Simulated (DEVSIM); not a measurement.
Structure: Ti/ZrO2/n-Si capacitor, at 300 K.

Layer 1 from the left is ZrO2, thickness (nm) 8.70. Layer 2 from the left is Si, thickness (nm) 4500, Nd (cm⁻³) 1.6e16.

Metal gate on the left, work function 4.33 eV. Fixed charge at the semiconductor interface -2.8e10 cm⁻² (in units of +e); no interface traps.

Constants are typed, rounded textbook-type inputs, not results; the design itself was drawn at random and stands for no fabricated device. Values at 300 K.

ZrO2: gap (eV) 5.7, affinity (eV) 2.6, permittivity 25. Si: gap (eV) 1.124, affinity (eV) 4.05, permittivity 11.7, Nc (cm⁻³) 2.86e19, Nv (cm⁻³) 3.1e19.

Model (solved in DEVSIM): 1D Poisson equation in equilibrium, Boltzmann statistics, complete ionisation; no quantum confinement or tunnelling. Metal contacts follow the ideal Schottky-Mott rule: no Fermi-level pinning, no interface dipoles.

Task: What does the simulation give for the threshold voltage (band bending 2φF), the minimum of the low-frequency capacitance?

Result: threshold voltage (band bending 2φF) -0.67 V; minimum of the low-frequency capacitance 0.0476 μF/cm².
